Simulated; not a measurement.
Consider the following.

Host crystal: 3C silicon carbide, with a band gap (PBE, scalar-relativistic without spin-orbit coupling).

End structure of Co on the 1x1 (110) surface of 3C silicon carbide (cut with top plane C + Si), one in a 2x2 cell, started at the site 'top C':

```
CELL_PARAMETERS angstrom
      6.19426     0.00000     0.00000
      0.00000     8.76000     0.00000
      0.00000     0.00000    27.00000
ATOMIC_POSITIONS crystal
  C  0.00000 0.36841 0.35704
  C  0.00000 0.86841 0.35704
  C  0.50000 0.36841 0.35704
  C  0.50000 0.86841 0.35704
  Si 0.25000 0.27125 0.36602
  Si 0.25000 0.77125 0.36602
  Si 0.75000 0.27125 0.36602
  Si 0.75000 0.77125 0.36602
  C  0.25000 0.11854 0.41341
  C  0.25000 0.61854 0.41341
  C  0.75000 0.11854 0.41341
  C  0.75000 0.61854 0.41341
  Si 0.00000 0.99658 0.41191
  Si 0.00000 0.49658 0.41191
  Si 0.50000 0.99658 0.41191
  Si 0.50000 0.49658 0.41191
  C  0.00000 0.37268 0.47117
  C  0.00000 0.87268 0.47117
  C  0.50000 0.37268 0.47117
  C  0.50000 0.87268 0.47117
  Si 0.25000 0.24764 0.47189
  Si 0.25000 0.74764 0.47189
  Si 0.75000 0.24764 0.47189
  Si 0.75000 0.74764 0.47189
  C  0.25000 0.12371 0.52954
  C  0.25000 0.61990 0.52891
  C  0.75000 0.12737 0.52961
  C  0.75000 0.61761 0.52830
  Si 0.99799 0.99996 0.52757
  Si 0.00092 0.49460 0.52866
  Si 0.50201 0.99996 0.52757
  Si 0.49908 0.49460 0.52866
  C  0.00452 0.37024 0.58984
  C  0.99489 0.86863 0.58252
  C  0.49548 0.37024 0.58984
  C  0.50511 0.86863 0.58252
  Si 0.25000 0.23873 0.59089
  Si 0.25000 0.75450 0.58488
  Si 0.75000 0.24606 0.59121
  Si 0.75000 0.74721 0.58487
  C  0.25000 0.09801 0.64398
  C  0.25000 0.64003 0.64682
  C  0.75000 0.11240 0.64412
  C  0.75000 0.62833 0.64299
  Si 0.99134 0.00207 0.63720
  Si 0.00027 0.53060 0.63527
  Si 0.50866 0.00207 0.63720
  Si 0.49973 0.53060 0.63527
  Co 0.25000 0.86354 0.67415
```

Slab: 49 atoms, 7.7 Å thick at the start under the adsorbate (thin: gaps and levels are the slab's own); k 3x3x1, smearing 0.01 eV, dipole-corrected; 24 atoms held, the rest relaxed; symmetry of the start imposed; spin-polarised, ending with about 1.0 μB a cell; orders that need a larger cell were not tried, no spin-orbit, no U, no dispersion correction. At the end it is bonded to 2 C + 3 Si. In PBE it is, or lies within 0.03 eV of, the lowest of the starts that converged.

A negative adsorption energy means that the adsorbate is more stable on the surface than in its reference.

Give the change of the step from the bottom to the top vacuum level, against the clean slab at the level PBE.

-0.47 eV

Give the adsorption energy against an atom of hcp Co, ferromagnetic at the level PBE.

1.05 eV
